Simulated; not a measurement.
# Worked example: self-consistent single point of GeO2 (P3_121, 9 atoms in the cell) in the unnamed code

Computed with HSE06, PAW files made with PBE (plane waves; the unnamed code).

This input was run:

Unnamed-code input:
```yaml
crystal:
  lattice:
    - [4.954535, 0.000000, 0.000000]
    - [-2.477267, 4.290753, 0.000000]
    - [0.000000, 0.000000, 5.637914]
  atoms:
    - { symbol: Ge, position: [0.550650, 0.550650, 0.000000] }
    - { symbol: Ge, position: [0.449350, 0.000000, 0.333333] }
    - { symbol: Ge, position: [0.000000, 0.449350, 0.666667] }
    - { symbol: O, position: [0.304650, 0.395600, 0.756000] }
    - { symbol: O, position: [0.604400, 0.909050, 0.089333] }
    - { symbol: O, position: [0.090950, 0.695350, 0.422667] }
    - { symbol: O, position: [0.395600, 0.304650, 0.244000] }
    - { symbol: O, position: [0.909050, 0.604400, 0.910667] }
    - { symbol: O, position: [0.695350, 0.090950, 0.577333] }
basis:
  ecutwfc: 30.9 Ry
kpoints:
  mp_grid: { grid: [4, 4, 3] }
hamiltonian:
  xc: hse06
  pseudopotentials: { paw: { folder: ./paw }, kind: paw }
scf:
  occupations: { method: fermi_dirac, width: 0.0007 Ry }
output:
  forces: true
  eigenvalues: true
  stress: true
```

The program printed (abridged):

```
WARN the atoms were moved onto the symmetric positions of the space group found under crystal.symmetry.tolerance 1.0e-5 (fractional …
WARN output.stress: scf.convergence.dr2_threshold = 1e-7 eV (the SCF's general default) is looser than the 9e-10 eV advised for a printed stress (1e-10 eV for …
WARN output.stress: scf.exx.energy_threshold = 1e-6 eV is looser than the 9e-8 eV advised for a stress under a hybrid functional (1e-8 eV for each atom of the …
WARN dft: RAYON_NUM_THREADS=1 ignored (pool sized by the plan → 1); use --threads N
Pseudopotentials: kind: paw
Pseudopotential: Ge, paw, valence charge 14
Pseudopotential: O, paw, valence charge 6
Crystal: 9 atoms, lattice volume = 119.855 Å³
Basis set: ecut = 420.4159175005146 eV, 2353 PW (Γ), exchange–correlation on 72×72×80 points (8 copies of the dense FFT grid, shifted against one another)
Bands: 48, of which v1, the nominal top of the filled ones, is band 39 counted from 1 (38 counted from 0)
Symmetry: 6 space group operations
Space group: P3121 (ITA 152), of the structure as read, at distance tolerance 4.9e-5 Å
k-points: 9 of 48 (time reversal used)
PAW frozen core: Ge, regenerated for the run's functional, and the local potential with it
PAW frozen core: O, regenerated for the run's functional, and the local potential with it
Initial density: superposition of atomic densities (chi_scale 0.1, normalization cell, long waves kept (reshape's long-wave potential 0.04 eV rms))
Initial wavefunctions: pseudopotential atomic-orbital guess
Eigensolver: davidson
Functional: x = pbe(κ = 0.804, μ = 0.2195149727645171), c = pbe(β = 0.06672455060314922), warm-up for x = pbe(κ = 0.804, μ = 0.2195149727645171) + 0.25 (exact − pbe) at short range (hse, ω = 0.20786987370883472 Å⁻¹), c = pbe(β = [...]
   [... inner SCF lines left out ...]
SCF 1 stopped early in 6 iterations: F = -16288.861898 eV  dr2 = 4.82e-5
Functional: x = pbe(κ = 0.804, μ = 0.2195149727645171) + 0.25 (exact − pbe) at short range (hse, ω = 0.20786987370883472 Å⁻¹), c = pbe(β = 0.06672455060314922); HSE06 as pw.x's `hse` composes it (authors' and Libxc's form: `xc: wpbeh`)
Exchange kernel: α = 0.2500, screened, ω = 0.2079 Å⁻¹, Wigner–Seitz truncation, v(0) = 1042.6422 eV·Å³, q-mesh 4×4×3, nearest image of the exchange supercell L = 16.91 Å, pair-density grid 24×24×27, without the augmentation charges, whose exchange [...]
SCF 2 stopped early in 5 iterations: F = -16290.778631 eV  dr2 = 5.87e-6
hybrid outer 1: dexx = +3.664e-2 eV, tail = 2.78e-4 eV
Exchange kernel: α = 0.2500, screened, ω = 0.2079 Å⁻¹, Wigner–Seitz truncation, v(0) = 1042.6422 eV·Å³, q-mesh 4×4×3, nearest image of the exchange supercell L = 16.91 Å, pair-density grid 24×24×27, without the augmentation charges, whose exchange [...]
SCF 3 converged in 4 iterations: F = -16290.778904 eV  dr2 = 2.25e-9
hybrid outer 2: dexx = +1.294e-6 eV, tail = 5.66e-8 eV, Δε = 4.26e-3 eV (about 1.09e-4 eV left of the loop's levels), ΔF = 6.00e-3 eV/Å (tail 6.85e-4)
hybrid SCF converged: 2 outer / 9 inner (+6 warm-up), last move |dexx| = 1.29e-6 eV, tail = 5.66e-8 eV
Stability not checked (fock_operator)
Free energy (F): -16290.778904 eV
Frozen-core exchange: fock
Harris-Foulkes:  -16290.778904 eV  (|F-HF|=1.64e-9)
Internal energy: -16290.778904 eV  (E = F + TS)
E sigma→0 (E₀):  -16290.778904 eV
Fermi energy:    5.373156 eV
--- Per-component energies (eV) ---
  E_band       = -872.160585
  E_kinetic    = 1298.832015
  E_local      = -10038.655673  (includes V_loc(G=0)·N_el)
  E_nonlocal   = 985.195994
  E_hartree    = 4499.828872
  E_xc         = -512.631114
  E_vxc        = -586.918326  (∫ρ·V_xc dr)
  E_exx        = -282.818940  (= α·E_x^exact, valence–valence)
  E_paw        = -6889.431218  (= ΣΔE_a)
  E_vpaw       = -964.639522  (= ΣTr[D̂ρ^β])
  E_aug_tail   = 0.004675  (compensation charges beyond the density's cutoff)
  E_ewald      = -5349.847455
  E_core_change = -1.256061  (= ΣΔE_core)
  E_smearing   = -0.000000  (= −TS)
  E_closure    = 0.000001  (closes the sum)
  Σ components = -16290.778904   (vs F -16290.778904, Δ=0.00e0)
--- Forces (eV/Å), atoms counted from 1 ---
  atom   1  Ge    -0.01318376    -0.02283495    -0.00000000
  atom   2  Ge     0.02636753    -0.00000000     0.00000000
  atom   3  Ge    -0.01318376     0.02283495     0.00000000
  atom   4  O      0.03684277    -0.02130771    -0.00480597
  atom   5  O      0.00003163     0.04256063    -0.00480597
  atom   6  O     -0.03687440    -0.02125293    -0.00480597
  atom   7  O     -0.03687440     0.02125293     0.00480597
  atom   8  O      0.03684278     0.02130770     0.00480597
  atom   9  O      0.00003162    -0.04256063     0.00480597
  max |Σ_I F_I| component: 1.45e-17 eV/Å
--- Stress (GPa, compression-positive) ---
        2.635485      -0.000000       0.000000
       -0.000000       2.635485      -0.000000
        0.000000      -0.000000       2.589689
  P = ⅓ Tr σ = 2.6202 GPa (26.202 kbar)
  The stress holds the Pulay correction. Without it, at fixed plane waves, as pw.x and ABINIT print it: P = 2.2375 GPa
--- Band table (eV; the first three rows and the last of 9) ---
  k-point 0: bands = ["-22.9093", "-22.9054", "-22.9054", "-22.8197", "-22.8197", "-22.6316", "-22.6316", "-22.6195", "-22.6000", "-22.4957", "-22.4778", "-22.4778", "-22.4617", "-22.4617", "-22.4315", "-17.7748", "-15.8951", "-15.8951", "-15.0467", [...]
  k-point 1: bands = ["-22.9087", "-22.9072", "-22.9042", "-22.8683", "-22.7385", "-22.6566", "-22.6340", "-22.6216", "-22.6068", "-22.4907", "-22.4904", "-22.4794", "-22.4549", "-22.4525", "-22.4367", "-17.5020", "-16.7815", "-15.2666", "-15.0315", [...]
  k-point 2: bands = ["-22.9075", "-22.8984", "-22.8963", "-22.8246", "-22.8066", "-22.6626", "-22.6300", "-22.6188", "-22.6034", "-22.4916", "-22.4792", "-22.4746", "-22.4635", "-22.4617", "-22.4361", "-17.5330", "-16.0885", "-15.8580", "-15.1336", [...]
  k-point 8: bands = ["-22.9037", "-22.8939", "-22.8821", "-22.8416", "-22.7766", "-22.6944", "-22.6256", "-22.6213", "-22.6153", "-22.4847", "-22.4789", "-22.4760", "-22.4624", "-22.4586", "-22.4470", "-17.0372", "-16.4961", "-15.8510", "-15.2157", [...]
```

The run converged, with 15 iterations in all over 3 SCF loops.

The starting cell comes from a database of computed structures (which also holds hypothetical and non-ambient phases and stackings), without a prior relaxation at this level. Its lattice was rescaled by a random factor within 2.5 % of one. The unnamed code's pressure includes its estimate of the finite-basis (Pulay) stress.

Cost on one core of a shared machine: roughly 2 min.
